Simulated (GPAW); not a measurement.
Checking a run of GPAW on SiP2 (Pa-3, 12 atoms in the cell). The aim is a self-consistent single point with DFT PBEsol, plane waves, GPAW PAW datasets PBEsol (made by gpaw-setup).

Cell that was meant: a = 5.6910 Å, b = 5.6910 Å, c = 5.6910 Å, α = 90.00°, β = 90.00°, γ = 90.00°.

Part of the input:

```python

calc = GPAW(mode=PW(600),
            xc='PBEsol',
            occupations=FermiDirac(0.1),
            nbands=-20,
            convergence={'density': 1e-05},
            symmetry={'symmorphic': False, 'tolerance': 0.0005},
```

The program printed (abridged):

```
Input parameters:
  convergence: {density: 1e-05}
  maxiter: 100
  mode: {ecut: 600.0,
         name: pw}
  nbands: -20
   [... lines left out ...]
  11 Si     0.000000    2.845500    2.845500    ( 0.0000,  0.0000,  0.0000)

Unit cell:
           periodic     x           y           z      points  spacing
  1. axis:    yes    5.691000    0.000000    0.000000    36     0.1581
  2. axis:    yes    0.000000    5.691000    0.000000    36     0.1581
  3. axis:    yes    0.000000    0.000000    5.691000    36     0.1581

  Lengths:   5.691000   5.691000   5.691000
  Angles:   90.000000  90.000000  90.000000

Effective grid spacing dv^(1/3) = 0.1581
     iter     time        total  log10-change:
                         energy   eigst   dens
iter:   1 --:--:--   -75.784131
iter:   2 --:--:--   -76.009733   -1.37  -0.94
iter:   3 --:--:--   -75.732290   -2.17  -0.96
iter:   4 --:--:--   -75.702234   -2.43  -1.24
iter:   5 --:--:--   -75.673821   -3.38  -1.81
iter:   6 --:--:--   -75.673792   -4.63  -2.28
iter:   7 --:--:--   -75.671855c  -4.34  -2.36
iter:   8 --:--:--   -75.671931c  -4.85  -2.87
iter:   9 --:--:--   -75.671871c  -4.81  -2.90
iter:  10 --:--:--   -75.671642c  -5.50  -2.87
iter:  11 --:--:--   -75.671643c  -6.89  -3.89
iter:  12 --:--:--   -75.671639c  -7.71c -3.97
iter:  13 --:--:--   -75.671639c  -7.96c -4.01
iter:  14 --:--:--   -75.671639c  -8.17c -4.17
iter:  15 --:--:--   -75.671637c  -8.55c -4.17
iter:  16 --:--:--   -75.671637c  -9.28c -4.27
   [... 6 lines left out ...]
iter:  23 --:--:--   -75.671638c  -9.30c -4.75
iter:  24 --:--:--   -75.671638c -10.16c -4.88
iter:  25 --:--:--   -75.671638c -10.06c -4.89
iter:  26 --:--:--   -75.671638c -10.29c -4.98
iter:  27 --:--:--   -75.671638c -10.76c -5.09c
Converged after 27 iterations.

Dipole moment: (-0.000000, -0.000000, -0.000000) |e|*Ang

Energy contributions relative to reference atoms: (reference = -105781.920784)

Kinetic:        +30.247333
Potential:      -23.639775
External:        +0.000000
XC:             -81.970599
Entropy (-ST):   -0.005562
Local:           -0.305816
SIC:             +0.000000
--------------------------
Free energy:    -75.674419
Extrapolated:   -75.671638

 Band  Eigenvalues  Occupancy
   [... 48 lines left out ...]

Fermi level: 9.51396

Gap: 1.338 eV
Transition (v -> c):
  (s=0, k=0, n=27, [0.00, 0.00, 0.00]) -> (s=0, k=0, n=28, [0.00, 0.00, 0.00])
No difference between direct/indirect transitions
Energy (eV): -75.671638

Forces in eV/Ang:
  0 P    -1.47900   -1.47900   -1.47900
   [... lines left out ...]
  7 P    -1.47900    1.47900   -1.47900
  8 Si    0.00000    0.00000   -0.00000
  9 Si    0.00000    0.00000    0.00000
 10 Si    0.00000    0.00000    0.00000
 11 Si    0.00000   -0.00000    0.00000

Stress tensor:
     0.062892     0.000000     0.000000
     0.000000     0.062892     0.000000
     0.000000     0.000000     0.062892
Stress (GPa, Voigt): [10.0764 10.0764 10.0764  0.      0.      0.    ]
```

Problem. Is anything amiss in this input, and did it matter?

Solution. The run is not sound. The fault is a single k-point for a small cell. One k-point cannot sample how the bands of a small cell vary across the Brillouin zone. To fix it, use a converged k-point mesh. The run converged in 27 iterations without an error; against the sound input the free energy drops by 360 meV/atom, the pressure goes from 0.54 to -10.08 GPa and the largest force goes from 0.048 to 2.562 eV/Å.

An input that runs soundly differs in these lines (not the only fix; some lines may just follow from the change or write a value another way):
```diff
+            kpts=(3, 3, 3),
```

With that input, the run converged in 24 iterations: free energy E − TS (from the program's reference atoms) -71.3503 eV; Fermi level (on the code's own zero) 8.78 eV; pressure 0.54 GPa; largest force (vector length) 0.048 eV/Å (DFT PBEsol, plane waves, GPAW PAW datasets PBEsol (made by gpaw-setup)).

On the sound input: the starting cell comes from a database of published, mostly measured structures (it also holds non-ambient and calculated ones), without a prior relaxation at this level. The run gives no clean gap (levels at the Fermi energy touch, overlap or are partly filled at this smearing), which alone does not show that the compound is a metal. Without a gap this mesh is coarse (it stands for a supercell whose shortest vector is 17 Å). The gap of 1.338 eV in the log above is only the spacing of levels at the faulty run's single k-point; with the 3 × 3 × 3 mesh the program finds no gap.
